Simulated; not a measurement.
Terminations of the (111) surface of silicon, measured from the surface 'H on every dangling bond'. Atoms come from or go to: B: alpha boron, C: graphite, Cl: ½ Cl2(g), Ge: germanium, H: ½ H2(g), O: ½ O2(g), S: ⅛ S8(g), Si: silicon. ΔE is the energy of forming the row's surface from that one (negative: more stable at these reservoirs); the vacuum level's shift is aligned on the shared bottom. No zero-point or thermal terms. These are constructed structures in small cells; real faces may alloy, dewet or reconstruct in larger ones, and not all known structures of the face are among them. Slabs of about 12 Å, Fermi-Dirac smearing of 0.025 eV. Bottom of the slabs: built like the top, H on every dangling bond, free. Relaxed from the named starts with such symmetry as they have, on meshes of like density; energies extrapolated to zero smearing; spin only where a row says so; no spin-orbit coupling, no U. Brackets mark spin-polarised runs, whose order is one that fits the cell. A dash marks a value that is undefined for that row (no clear gap, or no work function of a gapped slab) or was not read reliably on its mesh.

Calculation: PBE (plane waves to 420 eV, PAW).

| surface | atoms added per 1x1 | ΔE per 1x1 (eV) | slab gap (eV) | shift of the vacuum level (eV) | work function (eV) |
|---|---|---|---|---|---|
| Ge on one of 1 atoms of the third shell, H on every dangling bond | +1 Ge, -1 Si | 0.08 | 0.93 | 0.00 | – |
| Ge on all atoms bonded under the surface atoms, Cl on every dangling bond | +1 Cl, +1 Ge, -1 H, -1 Si | -1.45 | 0.76 | 1.02 | – |
| Ge on the surface atoms and those under them, H on every dangling bond | +2 Ge, -2 Si | 0.28 | 0.60 | 0.01 | – |
| B on one of 1 atoms under the surface, Cl on every dangling bond [spin start, no net moment] | +1 B, +1 Cl, -1 H, -1 Si | [?] | – | 1.61 | 6.54 |
| Ge on the surface atoms and those under them, Cl on every dangling bond | +1 Cl, +2 Ge, -1 H, -2 Si | -1.03 | 0.40 | 1.68 | – |
| no caps [spin, 1.0 μB a cell] | -1 H | 1.13 | – | 0.18 | – |
| SH on every dangling bond | +1 S | -0.64 | 0.76 | 0.38 | – |
| Ge on all surface atoms, Cl on every dangling bond | +1 Cl, +1 Ge, -1 H, -1 Si | [?] | 0.70 | 1.73 | – |
| OH on every dangling bond | +1 O | -3.00 | 0.84 | -0.27 | – |
| C on one of 1 surface atoms, no caps [spin, 1.0 μB a cell] | +1 C, -1 H, -1 Si | 3.79 | – | 0.23 | 5.03 |
| Ge on all surface atoms, no caps [spin, 0.9 μB a cell] | +1 Ge, -1 H, -1 Si | 1.03 | – | 0.18 | – |
| C on one of 1 atoms under the surface, no caps [spin, 0.8 μB a cell] | +1 C, -1 H, -1 Si | 3.48 | – | -0.21 | 4.39 |

Task: Some entries are withheld; supply them.

Result: 
- B on one of 1 atoms under the surface, Cl on every dangling bond [spin start, no net moment], ΔE per 1x1 (eV): 0.16
- Ge on all surface atoms, Cl on every dangling bond, ΔE per 1x1 (eV): -1.09
